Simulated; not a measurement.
We look at the formation energy of TiC2 (P6/mmm) from the elements. Reaction: 2 C (graphite) + Ti (hcp) → TiC2 (P6/mmm). Negative: the products are lower in energy. The value is per atom of the solid.

TiC2 (P6/mmm), 3 atoms in the cell; this is a structure built by hand that this text hasn't matched to a measured one; spin state with PBE: run without spin, k-point mesh 18×18×10 on the run's own vectors.
```
TiC2
1.0
    2.65479     0.00000     0.00000
   -1.32739     2.29912     0.00000
    0.00000     0.00000     3.77682
Ti C
1 2
Direct
  0.00000   0.00000   0.00000
  0.33333   0.66667   0.50000
  0.66667   0.33333   0.50000
```

C (graphite, P6₃/mmc), 4 atoms in the cell, k-point mesh 18×18×6 on the run's own vectors. Conventional cell: a = b = 2.4650 Å, c = 6.7411 Å, α = β = 90.00°, γ = 120.00°.

Ti (hcp, P6₃/mmc), 2 atoms in the cell; spin state with PBE: run without spin, k-point mesh 24×24×14 on the run's own vectors. Conventional cell: a = b = 2.887 Å, c = 4.577 Å, α = β = 90.00°, γ = 120.00°.

Computed with an electronic-structure code (plane waves, PAW), its PAW set soft_1, cutoff 420 eV, 500 eV for r2SCAN. The structures are at rest with PBE+D3(BJ); other levels are single points on them. Neutral cells; Fermi-Dirac smearing of at most 0.10 eV in the solids, energies taken to zero width. The lattices are those relaxed with PBE+D3(BJ), so at other levels the solids can be strained, which adds to the spread. A dispersion term (D3(BJ), or D4 for r2SCAN) was computed beside these levels and is taken off wherever the name lacks it. No zero-point or thermal terms.

Q: Estimate the value that PBE returns for this input.

A: 0.55 eV/atom, for 2 C (graphite) + Ti (hcp) → TiC2 (P6/mmm).

Q: How does the value move with the functional?

A: 
```csv
Level,value (eV/atom),less PBE
r2SCAN,0.52,-0.03
r2SCAN+D4,0.50,-0.05
```

The levels span 0.05 eV/atom, from r2SCAN+D4 (0.50) to PBE (0.55).

The program is a code for electronic structure.
